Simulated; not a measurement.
## Bare Pt wire along [110], 19 atoms a period

Computed with PBE (plane waves to 420 eV, PAW). Mesh 1×1×22. No spin polarisation, so a magnetic state wasn't tested. One-dimensional cell, images about 11 Å apart. An idealised model, cut from the bulk lattice. Symmetry and one short period hold its shape; lower forms weren't sought. Values not marked SOC lack spin–orbit coupling. Buckling under compression is shut out by symmetry and the short period.

```
Quantity                                                       Result
-----------------------------------------------  --------------------
period along the axis (19 atoms)                              2.696 Å
largest distance between nuclei across the axis               10.69 Å
energy over the bulk Pt                                 +593 meV/atom
PBE gap                                          none (under 0.01 eV)
work function (PBE)                                           5.52 eV
axial stiffness dF/dε                                          396 nN
```

```yaml
crystal:
  lattice:
    - [22.50000, 0.00000, 0.00000]
    - [0.00000, 19.00000, 0.00000]
    - [0.00000, 0.00000, 2.69622]
  atoms:
    - { symbol: Pt, position: [0.26251, 0.50000, 0.00000] }
    - { symbol: Pt, position: [0.31138, 0.38908, 0.50000] }
    - { symbol: Pt, position: [0.31138, 0.61092, 0.50000] }
    - { symbol: Pt, position: [0.37785, 0.29245, 0.00000] }
    - { symbol: Pt, position: [0.37935, 0.50000, 0.00000] }
    - { symbol: Pt, position: [0.37785, 0.70755, 0.00000] }
    - { symbol: Pt, position: [0.43914, 0.39329, 0.50000] }
    - { symbol: Pt, position: [0.43914, 0.60671, 0.50000] }
    - { symbol: Pt, position: [0.50000, 0.28652, 0.00000] }
    - { symbol: Pt, position: [0.50000, 0.50000, 0.00000] }
    - { symbol: Pt, position: [0.50000, 0.71348, 0.00000] }
    - { symbol: Pt, position: [0.56086, 0.39329, 0.50000] }
    - { symbol: Pt, position: [0.56086, 0.60671, 0.50000] }
    - { symbol: Pt, position: [0.62215, 0.29245, 0.00000] }
    - { symbol: Pt, position: [0.62065, 0.50000, 0.00000] }
    - { symbol: Pt, position: [0.62215, 0.70755, 0.00000] }
    - { symbol: Pt, position: [0.68862, 0.38908, 0.50000] }
    - { symbol: Pt, position: [0.68862, 0.61092, 0.50000] }
    - { symbol: Pt, position: [0.73749, 0.50000, 0.00000] }
```
